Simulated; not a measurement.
Base system: BeTe in the zinc blende structure (space group F-43m, No. 216; a = 5.664 Å). Axes: x, y, z lie along the cube axes.

All numbers come from PBE, PAW, 420 eV (no SOC).

It is then changed as follows: uniaxial strain ε_zz = −1.50 %, all other strain components held at zero, atoms relaxed at fixed cell.

**Question.** Predict the stress tensor and what it implies for the stiffness.

**Answer.** Stress of the strained cell less that of the base (GPa, compression positive):
```
   0.58    0.00    0.00
   0.00    0.58    0.00
   0.00    0.00    1.47
```

Then −Δσ_ii/ε with ε = -0.0150 gives secant stiffness values (nonlinear terms included at this strain): C33 ≈ 98 GPa, C13 ≈ 39 GPa and C23 ≈ 39 GPa.

No phonon test of stability was made.
